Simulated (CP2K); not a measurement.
A self-consistent single point of a sheet of MgI₂ (3 atoms in the cell) with CP2K.

Computed with PBE, GPW, DZVP-MOLOPT-SR-GTH basis, GTH-PBE potentials (GTH_POTENTIALS) in CP2K.

```
CELL_PARAMETERS angstrom
      4.01090     0.00000     0.00000
     -2.00545     3.47354     0.00000
      0.00000     0.00000    17.33512
ATOMIC_POSITIONS crystal
  Mg 0.00000 0.00000 0.50000
  I  0.33333 0.66667 0.59620
  I  0.66667 0.33333 0.40381
```

Reference input (self-consistent single point, DFT PBE, GPW, DZVP-MOLOPT-SR-GTH basis, GTH-PBE potentials (GTH_POTENTIALS)): CUTOFF = 1000 Ry; REL_CUTOFF = 50 Ry; SMEAR/METHOD = FERMI_DIRAC; ELECTRONIC_TEMPERATURE = 1160.45 K; KPOINTS/SCHEME = MONKHORST-PACK 5 5 1; XC_FUNCTIONAL = PBE; Mg/BASIS_SET = DZVP-MOLOPT-SR-GTH; Mg/POTENTIAL = GTH-PBE-q10; I/BASIS_SET = DZVP-MOLOPT-SR-GTH; I/POTENTIAL = GTH-PBE-q7; METHOD = GPW; EPS_DEFAULT = 1e-10. This run's input differs from it in these lines:

```diff
@@ -36,3 +36,3 @@
         METHOD FERMI_DIRAC
-        ELECTRONIC_TEMPERATURE [K] 1160.45
+        ELECTRONIC_TEMPERATURE [K] 9283.61
       &END SMEAR
```

Output (repeated stretches shortened):

```
 SCF WAVEFUNCTION OPTIMIZATION

  Step     Update method      Time    Convergence         Total energy    Change
     1 NoMix/Diag. 0.30E+00      -     1.50397309       -86.5216243861 -8.65E+01
     2 Broy./Diag. 0.30E+00      -     0.03262494       -86.2013160368  3.20E-01
     3 Broy./Diag. 0.30E+00      -     0.10788593       -86.3203145230 -1.19E-01
     4 Broy./Diag. 0.30E+00      -     0.00598941       -86.3812793931 -6.10E-02
     5 Broy./Diag. 0.30E+00      -     0.00764429       -86.3839575272 -2.68E-03
     6 Broy./Diag. 0.30E+00      -     0.00203922       -86.3570774693  2.69E-02
   [... 12 lines left out ...]
    19 Broy./Diag. 0.30E+00      -     0.00000483       -86.3306748443  4.08E-05
    20 Broy./Diag. 0.30E+00      -     0.00000244       -86.3306802764 -5.43E-06
    21 Broy./Diag. 0.30E+00      -     0.00000270       -86.3306923683 -1.21E-05
    22 Broy./Diag. 0.30E+00      -     0.00000015       -86.3306913182  1.05E-06
  *** SCF run converged in    22 steps ***

  Overlap energy of the core charge distribution:               0.00000000000000
  Self energy of the core charge distribution:               -195.71329376830329
  Core Hamiltonian energy:                                     53.30065289214991
  Hartree energy:                                              69.32646393404235
  Exchange-correlation energy:                                -13.20680644975550
  Electronic entropic energy:                                  -0.03770793721175
  Fermi energy:                                                -0.01807727249535

  Total energy:                                               -86.33069131821739
  Total energy (extrapolated to T->0):                        -86.31183734961151

                     Mulliken Population Analysis

   [... lines left out ...]

 STRESS| Analytical stress tensor [bar]
 STRESS|                        x                   y                   z
 STRESS|      x        2.48479114165E+04  -9.78481168444E+01   1.08843139063E+00
 STRESS|      y       -9.78481168444E+01   2.47348467986E+04  -5.44856234476E-01
 STRESS|      z        1.08843139063E+00  -5.44856234476E-01   1.71863322449E+04
 STRESS| 1/3 Trace                                             2.22563634867E+04
```

The run converged in 22 iterations. Against the reference run the free energy goes down by 80.2 meV/atom and the largest force goes from 0.589 to 0.758 eV/Å.

The starting cell was generated: these elements placed on a structure prototype, without a prior relaxation; it need not be a known phase or ordering of this composition. Its lattice was rescaled in the plane by a random factor within 2.5 % of one. Values carry the incompleteness of an atom-centred basis.

Cost on one core of a shared machine: roughly 80 s.
